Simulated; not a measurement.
GaN under load (space group P6_3mc), PBEsol with spin-orbit coupling, rigid bands. Condition of this run: biaxial stress xx = yy = 2 GPa (compression positive) (the target of the relaxation). Band gap 1.89 eV, N_c = 1.92e18 cm⁻³ and N_v = 8.01e19 cm⁻³ at 300 K, conductivity masses along z (a = (3.17, 0.00, 0.00) Å; b = (-1.58, 2.74, 0.00) Å; c = (0.00, 0.00, 5.20) Å) of 0.168 mₑ (electrons) and 1.95 mₑ (holes). Take k_BT = 0.02585 eV.

Q: What thermal injection velocity √(2k_BT/πm) limits a ballistic channel along the direction named?

A: 1.31e7 cm/s for electrons and 3.85e6 cm/s for holes, a ratio of √(m_h/m_e) = 3.41, for dilute carriers.

Q: Find the intrinsic carrier density and the intrinsic Fermi level.

A: n_i = √(N_c N_v) exp(−E_g/2k_BT) = 1.24e19 × exp(−36.55) = 1.7e3 cm⁻³. The level lies (k_BT/2) ln(N_v/N_c) = 48 meV from mid-gap (positive towards the conduction band). Each 0.1 eV added to the gap lowers n_i by a factor of 6.9.

Rigid bands with the computed gap; masses take one relaxation time for all states.
